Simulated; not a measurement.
H on the 1x1 (100) surface of rock-salt TiC (cut with top plane C + Ti), one in a 2x2 cell, started at the site 'top C'

Calculation: PBE (plane waves to 420 eV, PAW).

Model: 33-atom slab, 6.6 Å thick at the start under the adsorbate (thin: gaps and levels are the slab's own), 5x5x1 mesh, Fermi-Dirac 0.1 eV, dipole correction, 16 atoms held, the rest relaxed; start symmetry kept, larger cells not searched; no spin, no spin-orbit, no U, no dispersion correction. At the end it is bonded to C. In PBE it is, or lies within 0.03 eV of, the lowest of the starts that converged.

```yaml
adsorption energy against ½ H2(g): -0.47 eV
work_function_of_the_top_face: 3.76 eV
change_of_the_work_function: -0.69 eV
change_of_the_step_from_the_bottom_to_the_top_vacuum_level_against_the_clean_slab: -0.67 eV
energy_released_by_relaxation: 0.11 eV
height of the binding atom over the mean of the host atoms within 0.3 Å of the top one: 124.3 pm
nearest_host_atoms_of_the_binding_atom: C at 1.12 Å, Ti at 2.57 Å, Ti at 2.57 Å
largest_move_of_a_host_atom: 0.06 Å
cost: very roughly 3 core-minutes
```

A negative adsorption energy means that the adsorbate is more stable on the surface than in its reference.
